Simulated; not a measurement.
Consider a periodic stack without vacuum, bcc V (1 1 0) on 4H silicon carbide (0 0 1) (film strained to the substrate, started from cuts of the bulks and a machine-learned relaxation; slabs Si40C40 and V30, which can lie off the formulas): substrate slab Si40C40, film V30, surface cells [[-2, 1], [-1, -2]] and [[5, 3], [-2, 0]], film strained by +3.2 and +5.4 %, outermost planes Si/C and V/V as cut, which need not be the usual terminations and can put a slab off its formula. Its start:

```yaml
crystal:
  lattice:
    - [8.18619, 0.00000, -0.01938]
    - [-1.75418, 5.06389, -0.00555]
    - [-1.53973, -1.75224, 30.36149]
  atoms:
    - { symbol: Si, position: [0.61853, 0.81768, 0.10245] }
    - { symbol: Si, position: [0.82264, 0.42465, 0.10126] }
    - { symbol: Si, position: [0.21904, 0.62558, 0.10315] }
    - { symbol: Si, position: [0.41201, 0.22185, 0.10128] }
    - { symbol: Si, position: [0.01736, 0.02598, 0.10261] }
    - { symbol: Si, position: [0.66734, 0.88741, 0.26907] }
    - { symbol: Si, position: [0.86665, 0.48642, 0.26917] }
    - { symbol: Si, position: [0.26723, 0.68660, 0.26926] }
    - { symbol: Si, position: [0.46760, 0.28671, 0.26919] }
    - { symbol: Si, position: [0.06708, 0.08659, 0.26927] }
    - { symbol: Si, position: [0.44313, 0.58838, 0.18583] }
    - { symbol: Si, position: [0.64233, 0.18929, 0.18515] }
    - { symbol: Si, position: [0.04225, 0.38888, 0.18592] }
    - { symbol: Si, position: [0.24322, 0.99038, 0.18592] }
    - { symbol: Si, position: [0.84308, 0.78746, 0.18567] }
    - { symbol: Si, position: [0.59930, 0.34653, 0.02146] }
    - { symbol: Si, position: [0.76228, 0.00460, 0.01746] }
    - { symbol: Si, position: [0.11515, 0.28006, 0.01815] }
    - { symbol: Si, position: [0.42846, 0.86610, 0.01933] }
    - { symbol: Si, position: [0.07363, 0.75715, 0.02003] }
    - { symbol: C, position: [0.63738, 0.84704, 0.16467] }
    - { symbol: C, position: [0.83716, 0.44696, 0.16393] }
    - { symbol: C, position: [0.23702, 0.64841, 0.16527] }
    - { symbol: C, position: [0.43572, 0.24786, 0.16393] }
    - { symbol: C, position: [0.03700, 0.04844, 0.16484] }
    - { symbol: C, position: [0.68533, 0.91010, 0.33150] }
    - { symbol: C, position: [0.88501, 0.50951, 0.33160] }
    - { symbol: C, position: [0.28558, 0.70989, 0.33165] }
    - { symbol: C, position: [0.48547, 0.30979, 0.33159] }
    - { symbol: C, position: [0.08513, 0.10970, 0.33166] }
    - { symbol: C, position: [0.46153, 0.61241, 0.24829] }
    - { symbol: C, position: [0.66120, 0.21252, 0.24779] }
    - { symbol: C, position: [0.06110, 0.41249, 0.24838] }
    - { symbol: C, position: [0.26154, 0.01275, 0.24836] }
    - { symbol: C, position: [0.86145, 0.81228, 0.24816] }
    - { symbol: C, position: [0.61244, 0.47489, 0.08159] }
    - { symbol: C, position: [0.81011, 0.07652, 0.08133] }
    - { symbol: C, position: [0.20563, 0.28783, 0.08087] }
    - { symbol: C, position: [0.41367, 0.87922, 0.08261] }
    - { symbol: C, position: [0.01774, 0.69125, 0.08184] }
    - { symbol: Si, position: [0.71454, 0.94817, 0.43683] }
    - { symbol: Si, position: [0.91406, 0.54761, 0.43580] }
    - { symbol: Si, position: [0.31529, 0.74764, 0.43602] }
    - { symbol: Si, position: [0.51494, 0.34858, 0.43616] }
    - { symbol: Si, position: [0.11460, 0.14668, 0.43602] }
    - { symbol: Si, position: [0.75617, 0.00352, 0.60148] }
    - { symbol: Si, position: [0.96191, 0.61226, 0.60543] }
    - { symbol: Si, position: [0.35502, 0.80844, 0.60271] }
    - { symbol: Si, position: [0.56828, 0.40263, 0.60830] }
    - { symbol: Si, position: [0.16648, 0.21717, 0.60014] }
    - { symbol: Si, position: [0.53681, 0.70826, 0.52105] }
    - { symbol: Si, position: [0.73797, 0.31325, 0.52003] }
    - { symbol: Si, position: [0.13625, 0.51202, 0.51833] }
    - { symbol: Si, position: [0.34036, 0.11215, 0.51933] }
    - { symbol: Si, position: [0.93812, 0.91140, 0.51984] }
    - { symbol: Si, position: [0.69105, 0.58455, 0.35273] }
    - { symbol: Si, position: [0.89094, 0.18391, 0.35284] }
    - { symbol: Si, position: [0.29120, 0.38385, 0.35270] }
    - { symbol: Si, position: [0.49145, 0.98430, 0.35281] }
    - { symbol: Si, position: [0.09109, 0.78371, 0.35265] }
    - { symbol: C, position: [0.73113, 0.96973, 0.49949] }
    - { symbol: C, position: [0.93034, 0.57113, 0.49806] }
    - { symbol: C, position: [0.33335, 0.77017, 0.49833] }
    - { symbol: C, position: [0.53292, 0.37199, 0.49844] }
    - { symbol: C, position: [0.13251, 0.16892, 0.49837] }
    - { symbol: C, position: [0.72517, 0.98367, 0.66003] }
    - { symbol: C, position: [0.97650, 0.66062, 0.66848] }
    - { symbol: C, position: [0.32184, 0.83386, 0.66311] }
    - { symbol: C, position: [0.62779, 0.38782, 0.67234] }
    - { symbol: C, position: [0.22410, 0.30983, 0.65879] }
    - { symbol: C, position: [0.55055, 0.72101, 0.58390] }
    - { symbol: C, position: [0.75770, 0.33931, 0.58226] }
    - { symbol: C, position: [0.15033, 0.53769, 0.57972] }
    - { symbol: C, position: [0.36278, 0.13736, 0.58140] }
    - { symbol: C, position: [0.95674, 0.93641, 0.58280] }
    - { symbol: C, position: [0.70863, 0.60818, 0.41520] }
    - { symbol: C, position: [0.90845, 0.20610, 0.41535] }
    - { symbol: C, position: [0.30888, 0.40641, 0.41514] }
    - { symbol: C, position: [0.50950, 0.00764, 0.41530] }
    - { symbol: C, position: [0.10909, 0.80607, 0.41508] }
    - { symbol: V, position: [0.44958, 0.47337, 0.69927] }
    - { symbol: V, position: [0.52076, 0.00938, 0.69699] }
    - { symbol: V, position: [0.79172, 0.75668, 0.69659] }
    - { symbol: V, position: [0.84611, 0.29713, 0.69525] }
    - { symbol: V, position: [0.17246, 0.57326, 0.69530] }
    - { symbol: V, position: [0.15086, 0.03427, 0.69577] }
    - { symbol: V, position: [0.34740, 0.04965, 0.76500] }
    - { symbol: V, position: [0.34230, 0.55068, 0.76802] }
    - { symbol: V, position: [0.67919, 0.39381, 0.76206] }
    - { symbol: V, position: [0.67879, 0.89358, 0.76600] }
    - { symbol: V, position: [0.01454, 0.20444, 0.76340] }
    - { symbol: V, position: [0.01047, 0.70734, 0.76389] }
    - { symbol: V, position: [0.20158, 0.64848, 0.83087] }
    - { symbol: V, position: [0.20141, 0.14840, 0.83085] }
    - { symbol: V, position: [0.54006, 0.99593, 0.82988] }
    - { symbol: V, position: [0.54077, 0.49207, 0.83018] }
    - { symbol: V, position: [0.87375, 0.82419, 0.83022] }
    - { symbol: V, position: [0.87373, 0.32648, 0.82981] }
    - { symbol: V, position: [0.06145, 0.26014, 0.89977] }
    - { symbol: V, position: [0.06067, 0.75808, 0.89745] }
    - { symbol: V, position: [0.39083, 0.58872, 0.89500] }
    - { symbol: V, position: [0.38974, 0.09279, 0.89471] }
    - { symbol: V, position: [0.73141, 0.44349, 0.89630] }
    - { symbol: V, position: [0.73557, 0.94005, 0.89332] }
    - { symbol: V, position: [0.92616, 0.89980, 0.96064] }
    - { symbol: V, position: [0.88031, 0.39034, 0.97024] }
    - { symbol: V, position: [0.28905, 0.14730, 0.96910] }
    - { symbol: V, position: [0.23378, 0.63006, 0.96045] }
    - { symbol: V, position: [0.57439, 0.05141, 0.95219] }
    - { symbol: V, position: [0.57949, 0.59133, 0.96182] }
```

The start was prepared with a machine-learned potential, and the result is one local minimum, with the in-plane cell held and forces under 0.04 eV/Å; the film can end far from its bulk form.

These are PBE (plane waves to 420 eV, PAW) values and carry that method's errors. No spin–orbit coupling; the runs are not spin-polarised; PBE gaps are too small against experiment. Its k-point mesh 4×5×1, Fermi–Dirac width 0.05 eV.

Task: Predict the relaxed interface.

Result: 
```
Property                                                                                                                Result
-------------------------------------------------------------------------------  ---------------------------------------------
interface area                                                                                                         41.5 Å²
period                                                                                                                 30.61 Å
heights between the nearest atoms of the two slabs at the two interfaces                                      -0.57 and 1.66 Å
Si–V contacts across the interfaces within 1.22 times the sum of covalent radii                                21, mean 2.63 Å
C–V contacts across the interfaces within 1.22 times the sum of covalent radii                                 20, mean 2.06 Å
estimate of the barrier                                                          withheld, since the two interfaces are unlike
slope of the mean potential energy in the substrate                                                             +3.0 MV/cm × e
```
